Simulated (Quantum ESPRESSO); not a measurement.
Output of a Quantum ESPRESSO run (abridged):

```
     G-vector sticks info
     --------------------
     sticks:   dense  smooth     PW     G-vecs:    dense   smooth      PW
     Sum         847     847    253                35047    35047    5517

     bravais-lattice index     =            4
     lattice parameter (alat)  =       6.0570  a.u.
     unit-cell volume          =     331.2382 (a.u.)^3
     number of atoms/cell      =            4
     number of atomic types    =            2
     number of electrons       =        52.00
     number of Kohn-Sham states=           31
     kinetic-energy cutoff     =      85.0000  Ry
     charge density cutoff     =     340.0000  Ry
     scf convergence threshold =      1.0E-11
     mixing beta               =       0.7000
     number of iterations used =            8  plain     mixing
     Exchange-correlation= PBESOL
                           (   1   4  10   8   0   0   0)

     crystal axes: (cart. coord. in units of alat)
               a(1) = (   1.000000   0.000000   0.000000 )
               a(2) = (  -0.500000   0.866025   0.000000 )
               a(3) = (   0.000000   0.000000   1.721233 )

     reciprocal axes: (cart. coord. in units 2 pi/alat)
               b(1) = (  1.000000  0.577350 -0.000000 )
               b(2) = (  0.000000  1.154701  0.000000 )
               b(3) = (  0.000000 -0.000000  0.580979 )

     ./Zn.upf
     Pseudo is Norm-conserving + core correction, Zval = 20.0
     Using radial grid of 1312 points,  6 beta functions with:

     ./O.upf
     Pseudo is Norm-conserving + core correction, Zval =  6.0
     Using radial grid of  936 points,  5 beta functions with:

     atomic species   valence    mass     pseudopotential
     Zn               20.00    65.38000     Zn( 1.00)
     O                 6.00    15.99900     O ( 1.00)

     12 Sym. Ops. (no inversion) found ( 6 have fractional translation)

   Cartesian axes

     site n.     atom                  positions (alat units)
         1        Zn     tau(   1) = (   0.0000000   0.0000000   0.0019622  )
         2        Zn     tau(   2) = (   0.0000000   0.0000000   0.8625786  )
         3        O      tau(   3) = (  -0.0000000   0.5773503   0.6644992  )
         4        O      tau(   4) = (   0.5000000   0.2886751   1.5251156  )

     number of k points=    14  Fermi-Dirac smearing, width (Ry)=  0.0007
                       cart. coord. in units 2pi/alat
        k(    1) = (   0.0000000   0.0000000   0.0000000), wk =   0.0185185
        k(    2) = (   0.0000000   0.0000000   0.1936596), wk =   0.0370370
        k(    3) = (   0.0000000   0.1924501   0.0000000), wk =   0.1111111
   [... 11 lines left out ...]

     Dense  grid:    35047 G-vectors     FFT dimensions: (  36,  36,  64)

     Initial potential from superposition of free atoms

     starting charge      51.9997, renormalised to      52.0000

     Self-consistent Calculation

     iteration #  1     ecut=    85.00 Ry     beta= 0.70
     Davidson diagonalization with overlap
     ethr =  1.00E-02,  avg # of iterations =  3.7

     total energy              =    -901.16817072 Ry
     estimated scf accuracy    <       0.87933647 Ry

     iteration #  2     ecut=    85.00 Ry     beta= 0.70
     Davidson diagonalization with overlap
     ethr =  1.69E-03,  avg # of iterations =  2.8

     total energy              =    -901.32253449 Ry
     estimated scf accuracy    <       1.61895443 Ry

     iteration #  3     ecut=    85.00 Ry     beta= 0.70
     Davidson diagonalization with overlap
     ethr =  1.69E-03,  avg # of iterations =  2.1

     total energy              =    -901.61968290 Ry
     estimated scf accuracy    <       0.00454180 Ry

   [... 6 blocks of this kind left out ...]

     iteration # 10     ecut=    85.00 Ry     beta= 0.70
     Davidson diagonalization with overlap
     ethr =  4.79E-12,  avg # of iterations =  2.0

     total energy              =    -901.62091433 Ry
     estimated scf accuracy    <          1.3E-10 Ry

     iteration # 11     ecut=    85.00 Ry     beta= 0.70
     Davidson diagonalization with overlap
     ethr =  2.52E-13,  avg # of iterations =  2.0

     End of self-consistent calculation

          k = 0.0000 0.0000 0.0000 (  4393 PWs)   bands (ev):

  -114.5754-114.5747 -69.0248 -69.0121 -68.8533 -68.8533 -68.8523 -68.8523
    -8.5096  -7.9216   3.0091   3.0091   3.1956   3.2785   3.2785   3.3254
     4.0057   4.0057   4.2801   4.2801   5.5215   8.3189   8.6388   8.6388
     8.9156   8.9156   9.3554  14.0934  15.2739  21.4676  21.4676

          k = 0.0000 0.0000 0.1937 (  4368 PWs)   bands (ev):

  -114.5752-114.5749 -69.0216 -69.0153 -68.8530 -68.8530 -68.8526 -68.8526
    -8.3715  -8.0781   3.0754   3.0754   3.2102   3.2102   3.3067   3.4005
     4.0694   4.0694   4.2061   4.2061   5.7920   6.9261   8.7162   8.7162
     8.8541   8.8541  10.9070  12.7364  17.0402  19.9937  21.8385

   [... 12 blocks of this kind left out ...]

     the Fermi energy is     9.1396 ev

!    total energy              =    -901.62091433 Ry
     estimated scf accuracy    <          5.0E-12 Ry
     smearing contrib. (-TS)   =      -0.00000000 Ry
     internal energy E=F+TS    =    -901.62091433 Ry

     The total energy is F=E-TS. E is the sum of the following terms:
     one-electron contribution =    -619.91589960 Ry
     hartree contribution      =     327.00389066 Ry
     xc contribution           =    -105.44715170 Ry
     ewald contribution        =    -503.26175368 Ry

     convergence has been achieved in  11 iterations

     Forces acting on atoms (cartesian axes, Ry/au):

     atom    1 type  1   force =     0.00000000   -0.00000000   -0.01099088
     atom    2 type  1   force =     0.00000000    0.00000000   -0.01099088
     atom    3 type  2   force =     0.00000000    0.00000000    0.01099088
     atom    4 type  2   force =     0.00000000    0.00000000    0.01099088

     Total force =     0.021982     Total SCF correction =     0.000002

          total   stress  (Ry/bohr**3)                   (kbar)     P=      -73.46
  -0.00058615   0.00000000   0.00000000          -86.23        0.00        0.00
   0.00000000  -0.00058615   0.00000000            0.00      -86.23        0.00
   0.00000000   0.00000000  -0.00032580            0.00        0.00      -47.93

   JOB DONE.
```

**Question.** Reconstruct the input of this run.

**Answer.** Other spellings and defaults could give the same log, and not every line can be read from it. The input that was run (DFT, PBEsol, plane waves, PseudoDojo standard norm-conserving (PBESOL) pseudopotentials):

```fortran
&CONTROL
 calculation = 'scf',
 prefix = 'ZnO',
 outdir = './tmp',
 pseudo_dir = './',
 tprnfor = .true.,
 tstress = .true.,
/
&SYSTEM
 ibrav = 4,
 celldm(1) = 6.05698803,
 celldm(3) = 1.7212328468,
 nat = 4,
 ntyp = 2,
 ecutwfc = 85,
 occupations = 'smearing',
 smearing = 'fermi-dirac',
 degauss = 0.000734986,
/
&ELECTRONS
 conv_thr = 1.0e-11,
 mixing_beta = 0.7,
/
ATOMIC_SPECIES
Zn    65.3800  Zn.upf
O     15.9990  O.upf
ATOMIC_POSITIONS {crystal}
Zn    0.00000000    0.00000000    0.00114000
Zn    0.00000000    0.00000000    0.50114000
O     0.33333333    0.66666667    0.38606000
O     0.66666667    0.33333333    0.88606000
K_POINTS {automatic}
6 6 3  0 0 0
```

This is not wurtzite, the usual phase of ZnO, though the cell is hexagonal too: here both Zn atoms lie on one axis along c, where wurtzite staggers them. The starting cell comes from a database of computed structures (which also holds hypothetical and non-ambient phases and stackings), without a prior relaxation at this level. With a pressure of about -7 GPa the cell is away from its equilibrium volume at this level.
